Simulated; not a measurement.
```yaml
crystal:
  lattice:
    - [-0.00113, 6.55764, 4.67444]
    - [-5.69018, -3.28360, 4.68257]
    - [5.67817, -3.27798, 4.67185]
  atoms:
    - { symbol: La, position: [0.53663, 0.53569, 0.53808] }
    - { symbol: Ce, position: [0.52258, 0.02746, 0.02508] }
    - { symbol: Ce, position: [0.02759, 0.02224, 0.52243] }
    - { symbol: Ce, position: [0.02407, 0.52319, 0.02911] }
    - { symbol: Ce, position: [0.02631, 0.02268, 0.02545] }
    - { symbol: Ce, position: [0.02136, 0.52214, 0.52267] }
    - { symbol: Ce, position: [0.52259, 0.52191, 0.02444] }
    - { symbol: Ce, position: [0.52246, 0.02463, 0.51922] }
    - { symbol: Ta, position: [0.79051, 0.79125, 0.79045] }
    - { symbol: Ta, position: [0.79003, 0.28744, 0.29047] }
    - { symbol: W, position: [0.28411, 0.28500, 0.78458] }
    - { symbol: Ta, position: [0.29043, 0.78798, 0.28964] }
    - { symbol: Ta, position: [0.29227, 0.29089, 0.28648] }
    - { symbol: Ta, position: [0.28871, 0.78749, 0.79059] }
    - { symbol: Ta, position: [0.79206, 0.78843, 0.28836] }
    - { symbol: Ta, position: [0.78568, 0.28859, 0.79292] }
    - { symbol: N, position: [0.05172, 0.35510, 0.26561] }
    - { symbol: N, position: [0.04907, 0.85763, 0.76414] }
    - { symbol: N, position: [0.55110, 0.85540, 0.26169] }
    - { symbol: N, position: [0.54707, 0.34154, 0.77780] }
    - { symbol: N, position: [0.26207, 0.05208, 0.35169] }
    - { symbol: N, position: [0.26365, 0.54843, 0.84833] }
    - { symbol: N, position: [0.77430, 0.55051, 0.34744] }
    - { symbol: N, position: [0.76422, 0.04944, 0.86036] }
    - { symbol: N, position: [0.34623, 0.26363, 0.04820] }
    - { symbol: N, position: [0.34834, 0.77768, 0.55041] }
    - { symbol: N, position: [0.85904, 0.76198, 0.04900] }
    - { symbol: N, position: [0.85262, 0.26233, 0.55093] }
    - { symbol: N, position: [0.35067, 0.55038, 0.25940] }
    - { symbol: N, position: [0.34714, 0.05728, 0.76443] }
    - { symbol: N, position: [0.85960, 0.05003, 0.26150] }
    - { symbol: N, position: [0.84899, 0.54990, 0.75924] }
    - { symbol: N, position: [0.55063, 0.25738, 0.34563] }
    - { symbol: N, position: [0.54854, 0.76436, 0.85405] }
    - { symbol: N, position: [0.05095, 0.76357, 0.35649] }
    - { symbol: N, position: [0.05560, 0.26393, 0.85056] }
    - { symbol: N, position: [0.26102, 0.34405, 0.55749] }
    - { symbol: N, position: [0.26364, 0.85719, 0.04944] }
    - { symbol: N, position: [0.76036, 0.85476, 0.54997] }
    - { symbol: N, position: [0.76955, 0.35786, 0.04975] }
```

Methods: PBE (plane waves to 420 eV, PAW); PBE with spin-orbit coupling (plane waves to 420 eV, PAW). Geometries and values that name no level are of the first. Values not marked SOC have no spin–orbit coupling; the runs are not spin-polarised; cerium has no Hubbard term. Its k-point mesh 3×3×3, Fermi–Dirac width 0.01 eV.

Q: Give the composition and order of this alloy cell, and its volume, bond lengths and gap.

A: A 40-atom cell of (La,Ce)(W,Ta)N3 started in the polar rhombohedral perovskite structure, site fractions La 0.125, Ce 0.875, W 0.125, Ta 0.875, short-range order -0.14 among the nearest mixed sites of the first mixed sublattice (0 is random, a negative value favours unlike neighbours), space group P1 at the end.
```
Quantity                                                                                                                                                                                                                             Result
---------------------------------------------------------  --------------------------------------------------------------------------------------------------------------------------------------------------------------------------------
volume per atom                                                                                                                                                                                                                    13.08 Å³
Ce–N bonds (within 1.22 times the sum of covalent radii)                                                                                                                                       2.767 Å on average, from 2.332 to 3.352 (68)
Ce–Ta contacts, not bonds (within 1.22 times the sum of covalent radii)                                                                                                                                      3.491 Å on average, from 3.265 to 3.746 (49)
N–Ta bonds (within 1.22 times the sum of covalent radii)                                                                                                                                       2.094 Å on average, from 1.970 to 2.238 (42)
La–N bonds (within 1.22 times the sum of covalent radii)                                                                                                                                       2.876 Å on average, from 2.450 to 3.360 (11)
check of the structure type                                not passed: over a tenth of the atoms count other neighbours than the ideal type within 1.2 times their shortest bond (scaled by covalent radii), so no mixing enthalpy is given
PBE gap over the mesh and a search of the zone (finer than for SOC)                                                                                                                                                                                      0.98 eV
PBE+SOC gap over the mesh and listed points off it                                                                                                                                                                                  0.93 eV
```
